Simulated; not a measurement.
Take Ge2Sb2Te5 in the Petrov stacking (Ge layers next to the van der Waals gap, Sb layers inside the block; space group P-3m1, No. 164; a = 4.2133 Å, c = 17.6894 Å) as the base. Axes: x lies along a and z along c of the hexagonal cell.

Calculations: plane-wave PAW DFT at the r2SCAN+rVV10 level (unnamed code 500 eV), without spin-orbit coupling.

Before the change:

| Quantity | Value |
|---|---|
| Shortest interatomic distance | 2.808 Å |
| Pressure | 0.0 GPa |
| Band gap | zero |

Perturbation: compressive biaxial strain of 0.76 % in the plane normal to [001], as in epitaxy on a mismatched substrate; the out-of-plane cell vector and the atoms relax.

**Question.** What does the calculation give for the shortest interatomic distance, pressure and band gap after the change?

**Answer.** The shortest interatomic distance falls by 0.010 Å (2.808 Å → 2.798 Å); the pressure (mean of the normal stresses, compression positive) goes from zero to 0.4 GPa; the band gap stays zero.

Spin-orbit coupling, missing from the scalar runs, can matter with Sb and Te. No phonon test of stability was made. The final runs are not spin-polarised. The zero gap is that of the Petrov stacking and can also be the functional's error; other stackings of Ge2Sb2Te5 can have a gap.
